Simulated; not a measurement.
A 119-atom cell of Ga vacancy + Si on the Ga site in beta Ga2O3, charge −2, off equilibrium (a step of a relaxation). Calculation: PBE, PAW (plane waves to 420 eV). 2×2×2 shifted k-points, no spin polarisation. The relaxation began from host sites, with small random moves.

```
119
Lattice="12.455 0.000 0.002 0.000 9.250 0.000 -2.785 0.000 11.420" Properties=species:S:1:pos:R:3 pbc="T T T"
Ga     0.067     0.083     4.512
Si     3.220    -0.022     3.883
Ga     4.635     1.539     1.216
Ga     6.155     1.514     4.522
Ga     7.710     0.016     1.787
Ga     9.526     1.567     3.901
Ga    11.021    -0.015     1.175
O     -0.975     1.603     4.247
O      2.150    -0.314     0.531
O      1.536    -0.117     3.392
O      3.608     1.359     2.745
O      2.951     1.336     5.077
O      5.808     0.044     1.422
O      5.118    -0.022     4.295
O      8.099     1.564     0.622
O      7.542     1.549     3.230
O      9.615    -0.015     2.491
O      9.155     0.041     5.082
O     11.974     1.479     1.443
Ga    -1.361    -0.011    10.338
Ga     0.141     1.553     7.506
Ga     1.890    -0.002     9.645
Ga     3.428     1.515     6.875
Ga     4.842     1.537    10.244
Ga     6.402     0.005     7.509
Ga     8.158     1.536     9.664
Ga     9.656     0.016     6.871
O     -2.345     1.539     9.970
O      0.464     0.018     6.341
O     -0.014    -0.006     8.930
O      2.074     1.535     8.190
O      1.570     1.532    10.791
O      4.469     0.015     7.238
O      3.862    -0.007     9.944
O      6.708     1.540     6.312
O      6.225     1.551     8.933
O      8.297     0.012     8.187
O      7.748    -0.031    10.775
O     10.649     1.555     7.169
Ga     0.019     3.174     4.502
Ga     1.569     4.444     1.725
Ga     3.241     3.013     3.859
Ga     4.760     4.633     1.145
Ga     6.193     4.608     4.548
Ga     7.683     3.080     1.808
Ga     9.516     4.646     3.899
Ga    11.043     2.987     1.189
O     -1.003     4.718     4.253
O      2.225     3.203     0.512
O      1.417     3.280     3.314
O      3.490     4.644     2.516
O      2.975     4.625     5.103
O      5.726     3.067     1.460
O      5.180     3.076     4.293
O      8.037     4.619     0.635
O      7.549     4.625     3.231
O      9.634     3.099     2.503
O      9.177     3.114     5.085
O     12.035     4.554     1.468
Ga    -1.339     3.085    10.314
Ga     0.149     4.634     7.492
Ga     1.884     3.080     9.635
Ga     3.437     4.631     6.876
Ga     4.844     4.608    10.243
Ga     6.371     3.070     7.507
Ga     8.158     4.610     9.632
Ga     9.658     3.095     6.879
O     -2.361     4.633     9.958
O      0.491     3.095     6.319
O     -0.005     3.080     8.908
O      2.069     4.645     8.174
O      1.653     4.652    10.747
O      4.417     3.068     7.151
O      3.851     3.072     9.916
O      6.706     4.617     6.336
O      6.210     4.612     8.922
O      8.300     3.086     8.191
O      7.770     3.088    10.787
O     10.659     4.636     7.165
Ga     0.025     6.264     4.519
Ga     1.512     7.743     1.802
Ga     3.280     6.143     3.904
Ga     4.794     7.757     1.181
Ga     6.175     7.707     4.541
Ga     7.705     6.171     1.804
Ga     9.514     7.740     3.907
Ga    11.052     6.099     1.179
O     -0.997     7.800     4.236
O      1.887     6.100     0.696
O      1.419     6.292     3.276
O      3.553     7.833     2.624
O      3.069     7.853     5.066
O      5.769     6.183     1.475
O      5.209     6.153     4.274
O      8.076     7.703     0.628
O      7.545     7.710     3.234
O      9.649     6.159     2.478
O      9.160     6.197     5.079
O     12.010     7.673     1.468
Ga    -1.354     6.179    10.321
Ga     0.133     7.732     7.521
Ga     1.936     6.174     9.586
Ga     3.466     7.745     6.882
Ga     4.858     7.705    10.243
Ga     6.375     6.162     7.511
Ga     8.150     7.690     9.640
Ga     9.655     6.173     6.873
O     -2.387     7.695     9.936
O      0.482     6.203     6.333
O     -0.015     6.180     8.947
O      2.084     7.714     8.171
O      1.658     7.679    10.772
O      4.438     6.182     7.155
O      3.893     6.161     9.900
O      6.715     7.709     6.326
O      6.231     7.693     8.928
O      8.290     6.153     8.186
O      7.766     6.139    10.799
O     10.640     7.718     7.158
```

Which atoms (counted from 1) feel the largest forces, and how much energy is released by the end of this relaxation?


```
atom     Fx     Fy     Fz  size (eV/Å)
----  -----  -----  -----  -----------
Si2    0.49   0.36  -0.10         0.61
O10    0.09  -0.26   0.02         0.28
O11   -0.21   0.02   0.15         0.26
Ga3    0.15  -0.16  -0.08         0.24
Ga41  -0.07   0.08   0.21         0.23
```
Relaxation lowers the energy by 0.11 eV.
